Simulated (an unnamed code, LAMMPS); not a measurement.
Σ99 (557) [1-10] symmetric tilt, annealed from start 1, in Al (fcc)

Cell 28.43 × 17.15 × 26.55 Å, Al768, 768 atoms. Prepared with LAMMPS with Mendelev's EAM (Al_mm.eam.fs): 40 ps at 600 K, cooling over 40 ps and minimisation with the cell free along the normal, at the potential's lattice parameter; then scaled to the PBE one. 

Level of theory: PBE, support functions at accuracy medium on the grid of 420 eV (PAW; the unnamed code).

Basis: localised support functions (accuracy medium) on a full density matrix. k-points: zone centre alone; occupations: Fermi-Dirac, 0.10 eV; spin polarisation not allowed. Spin-orbit coupling is left out.

coordination (neighbours within 3.349 Å): 6.2 % 10-fold, 12.5 % 11-fold, 81.2 % 12-fold
Al-Al bonds, mean ± spread: 2.869 ± 0.084 Å
pressure: -0.07 GPa
cost of the final run: roughly 80 core-minutes, 13 SCF iterations, 14 GiB
